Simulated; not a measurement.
Structure of amorphous Al58O87H2 on monolayer 1H MoS2 (0001) (periodic cell): Atoms 1 to 48 are the crystal's; the lateral cell is the crystal's, and c was held. No test for moments was run.

```xyz
195
Lattice="12.7386 0.0000 0.0000 0.0000 11.0320 0.0000 0.0000 0.0000 19.4453" Properties=species:S:1:pos:R:3 pbc="T T T"
Mo    12.7137     2.0166     1.9697
Mo     1.5693     4.7959     1.9282
Mo    12.5885     7.5195     1.9470
Mo     1.6004    10.2963     1.9956
Mo     3.1585     2.0253     1.9595
Mo     4.7556     4.8090     1.9943
Mo     3.2454     7.5515     2.0019
Mo     4.7643    10.3129     1.9622
Mo     6.3184     2.0456     1.9712
Mo     7.9238     4.7934     1.9372
Mo     6.2825     7.5405     1.9989
Mo     7.9389    10.2780     1.9955
Mo     9.5320     2.0383     1.9712
Mo    11.1185     4.7799     1.9320
Mo     9.6123     7.5234     1.9529
Mo    11.1175    10.2926     2.0282
S      1.5701     1.0826     0.4102
S     12.7305     3.8311     0.3859
S      1.5927     6.6848     0.4171
S     12.7091     9.4115     0.4437
S      4.7518     1.1139     0.3866
S      3.1836     3.8811     0.3999
S      4.7544     6.6132     0.3855
S      3.1729     9.3815     0.4179
S      7.9261     1.0966     0.4371
S      6.3176     3.8817     0.3991
S      7.9112     6.6672     0.4134
S      6.3580     9.3799     0.4167
S     11.1170     1.0726     0.4287
S      9.5031     3.8564     0.3819
S     11.0978     6.5677     0.3039
S      9.5421     9.3953     0.4364
S      1.5742     1.1118     3.5210
S     12.7277     3.8809     3.4945
S      1.5195     6.6580     3.4580
S     12.7346     9.3711     3.6199
S      4.7354     1.1162     3.5298
S      3.1370     3.8677     3.5052
S      4.7807     6.6303     3.6471
S      3.2063     9.4114     3.5404
S      7.9183     1.1207     3.5209
S      6.3594     3.8783     3.5336
S      7.9690     6.6385     3.4981
S      6.3413     9.3968     3.5449
S     11.1169     1.1294     3.5568
S      9.5135     3.8923     3.4847
S     11.1093     6.5705     3.5676
S      9.5200     9.3458     3.5595
Al     4.8843     5.8387    13.1007
Al     1.4216     6.0579    16.1452
Al     7.6624     1.1478     6.0633
Al    10.2013     9.3581    16.2409
Al    11.8124     2.9915     9.4688
Al     1.8768     8.9450    14.8323
Al     9.1773     9.7782     8.5048
Al     3.2714     2.7959     9.8518
Al     8.3984     1.7707    14.4861
Al     6.1982     1.8244    10.0055
Al    11.5139     7.8721     7.8996
Al     9.7162     3.8357     6.7195
Al     9.4042     6.9376    15.2417
Al     6.8463     4.6515    14.9254
Al     9.4001     1.9624     8.9180
Al    11.8725     6.1698    10.3078
Al     5.7953    10.8650    12.3521
Al    11.9016     5.3280    13.5872
Al     7.1131     6.0555     7.3131
Al     0.4810     0.9559    15.0654
Al     2.3504     4.1571     6.3915
Al    12.4619     2.5738    12.5163
Al     8.5696     9.4639    11.6375
Al     1.6735     6.9953    12.3450
Al     9.7159     3.9686    15.9338
Al     1.8731     3.8809    14.6845
Al    11.8118     8.3617    13.5874
Al     9.3772     6.3644     8.5915
Al     5.0078     8.7219    14.5560
Al     7.7826     9.9308    14.4350
Al     3.4852     7.4868     9.3090
Al     3.0486    10.7809    13.1441
Al     1.9444     7.0714     6.8930
Al     2.9207     9.6145    10.7718
Al     0.3787     9.4928     6.1034
Al     4.7055     6.5924     6.2008
Al     9.6267     3.4179    11.8252
Al     2.5071     4.0606    12.0453
Al     4.7156     4.5637     8.4798
Al    11.0764     6.2640    17.4282
Al     3.4089     9.5090     7.2974
Al     1.4854     4.9186     8.8834
Al    11.4835     9.4352    10.5357
Al    10.7508    10.9152    13.6283
Al     7.8572     6.2739    12.5627
Al    12.2447     3.6992    16.2791
Al     1.7383     1.3266     7.2892
Al     4.7899     2.5759    13.0413
Al     5.3094     0.5530    15.5100
Al     0.9646     0.7773    10.2672
Al     6.0702     6.7875    10.1638
Al     4.2702     3.6607    15.9735
Al    12.0668     5.5207     6.6282
Al     6.8258     9.2298     6.7550
Al     6.1244     9.8457     9.6193
Al     4.9825     0.5737     7.3499
Al    10.7059     1.0365    16.6174
Al    11.9182     0.1908     7.9564
O      5.5727     5.1789     7.0545
O      8.6835     4.8830    11.8613
O      1.7456    10.8287    14.5510
O      8.7004     8.6733    15.3439
O      3.0802     4.0267     8.0813
O      6.3171     9.5287    13.5120
O      5.7948     4.1820    13.4374
O     10.7333     7.7558    16.6363
O      8.4507     7.8129    12.0840
O      5.6807     4.6449    16.1664
O      9.6677     8.1083     8.0486
O      5.2508     8.3317     9.8823
O      3.6282     2.7170    11.6859
O     10.2904     2.4293    10.5136
O      7.0254    10.2603    11.1069
O      4.5953     5.9536     9.5569
O      8.6849     5.3094     7.2017
O      7.9610    10.4430     6.1874
O      1.9962     8.8370     6.3686
O      8.7966     2.3807     6.4390
O      5.1900     9.8555     6.9574
O     11.1228     6.1289     8.0032
O      7.4399     6.4447     9.0578
O     11.4561     9.5546    12.2975
O      9.5813     5.5971    16.5965
O      6.4849     7.4650     6.4038
O      4.2476    10.3280    11.6976
O      3.8694     7.6447     7.3906
O      3.3772     9.1168    13.8814
O      1.8445    10.8358    11.5874
O      0.0770     7.2455     6.5354
O      2.2620     4.2308    10.3384
O      7.1557     0.5910    14.9262
O      3.2457     0.2944     7.1204
O      3.0541     5.6800    12.6524
O      0.8531     4.7924     7.1477
O      5.1101     7.0007    14.3427
O      0.8689     8.1608    13.5257
O      0.0108     6.2285    11.9670
O     11.2651     9.6077    14.7754
O      0.1050     2.1664    10.8879
O     12.6487     1.8183     8.3500
O      6.0446     1.5932     6.4966
O     11.7116     9.4904     7.2299
O      2.5985     7.8727    11.0991
O     10.3981     3.3085     8.2844
O      3.0003     5.8068     5.9732
O     12.3399     0.5322    16.4579
O      7.7823     2.0378     9.4521
O      8.1907     3.3724    15.2714
O     10.0819     6.0290    10.2381
O     12.5709     4.6599     9.6415
O      9.0061    10.4229    13.1371
O     10.8765     6.8496    13.9849
O      0.5361     0.1484     6.6538
O      4.7329     1.9806    16.2864
O     12.4929    10.6126     9.6655
O      1.2070     3.4011    13.0282
O     12.6074     5.3520    17.0357
O     10.7390     2.8530    16.9511
O      1.9438     6.6372     8.6892
O      6.0778     1.6433    11.8612
O      0.7973     2.7094    15.5555
O      5.4332     0.4133     9.1554
O      0.7902     5.4155    14.5338
O      4.5669     0.7887    13.7300
O      8.0057     6.0003    14.3792
O     12.1711     1.1109    13.5115
O      9.7620    10.7268    17.1701
O      5.0388     3.0868     9.4239
O      3.5377     3.3305    14.2521
O      8.5345     2.2570    12.7528
O      6.1581     6.2731    11.8573
O      2.0851     2.5219     6.0737
O     12.0014     7.9059     9.7320
O     10.0595     0.3534     8.2656
O      9.7088     9.6987    10.2701
O      2.6404     4.6872    16.1883
O      5.1779     9.8852    15.8707
O      7.4213     9.4554     8.4899
O      1.7310     7.7636    16.1011
O      9.9736     1.1203    14.8852
O     11.1706     4.2782    14.9488
O      2.3020     1.4551     9.2430
O     11.0231     4.4753     5.7811
O     11.2526     3.9066    12.5005
O      2.9775     9.3186     9.0507
H      9.4595     5.6112    10.9669
H      7.6792     2.0521    12.2572
```

All values below come from PBE, scalar-relativistic without spin-orbit coupling (plane waves to 420 eV, PAW).

The film was packed at random, melted and quenched by ab initio MD while the crystal's atoms were held, annealed with the faces free, and all was then relaxed with DFT. The hot cell started wider than the set density and was brought back towards it in steps. It is a model cell: composition and starting density were chosen by hand. No dispersion term was used.

Cut-offs for bonds: Mo-Mo 3.04 Å, Mo-S 2.67 Å, Mo-Al 2.85 Å, Mo-O 2.42 Å, Mo-H 2.04 Å, S-S 2.46 Å, S-Al 2.49 Å, S-O 2.05 Å, S-H 1.63 Å, Al-Al 2.66 Å, Al-O 2.24 Å, Al-H 1.82 Å, O-O 1.58 Å, O-H 1.16 Å, H-H 0.90 Å. Two cations that share two anions don't count as bonded, nor two that share one unless they lie closer than Mo-Mo 2.95 Å, Mo-S 2.60 Å, Mo-Al 2.77 Å, S-S 2.25 Å, S-Al 2.42 Å, Al-Al 2.59 Å.

Problem. Which bonds join crystal and film, and how many per nm² of interface (two interfaces a cell)?

Solution. S-Al: 1 (0.4 per nm²).

Problem. Give the coordination and bond lengths of the film's atoms.

Solution. 
```yaml
Mean coordination of Al by anions: 4.26 (3 with 3, 38 with 4, 16 with 5, 1 with 6); 1 close contacts or bonds to cations besides
Mean coordination of O: 2.86 (15 with 2, 69 with 3, 3 with 4)
Mean coordination of H: 1.00 (2 with 1)
Mean Al-O bond: 1.834 Å (spread 0.082 Å, 247 counted)
Mean O-H bond: 1.028 Å (spread 0.018 Å, 2 counted)
Bond angle at Al: mean 107.8°, spread 19.9°
Bond angle at O: mean 117.5°, spread 18.0°
```
